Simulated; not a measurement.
System: CrCl₂ (Pnnm, No. 58). Method: HSE06 (PAW).

Numerical settings: plane-wave cutoff 460 eV, 8×4×4 k mesh (along the axes of the cell as run), Fermi–Dirac smearing 0.01 eV, spin-polarised with parallel moments, scalar-relativistic PAW data made under PBE.

Cell (relaxed at this level):

```yaml
crystal:
  lattice:
    - [3.48486, 0.00000, 0.00000]
    - [0.00000, 6.31586, 0.00000]
    - [0.00000, 0.00000, 6.90804]
  atoms:
    - { symbol: Cr, position: [0.00000, 0.00000, 0.00000] }
    - { symbol: Cr, position: [0.50000, 0.50000, 0.50000] }
    - { symbol: Cl, position: [0.00000, 0.29344, 0.36045] }
    - { symbol: Cl, position: [0.50000, 0.79344, 0.13955] }
    - { symbol: Cl, position: [0.50000, 0.20656, 0.86045] }
    - { symbol: Cl, position: [0.00000, 0.70656, 0.63955] }
```

Q: Give the computed band gap, smallest direct gap on the k points sampled and direct gap at Γ.

A: 
* **band gap**: 3.52 eV (indirect)
* **smallest direct gap on the k points sampled**: 3.71 eV
* **direct gap at Γ**: 3.85 eV

Note: the magnetic order was assumed, not searched for or taken from measurement; the volume lies 10 % above that of the published cell.

The run started spin-polarised and ended ferromagnetic, with 8 μB per cell.
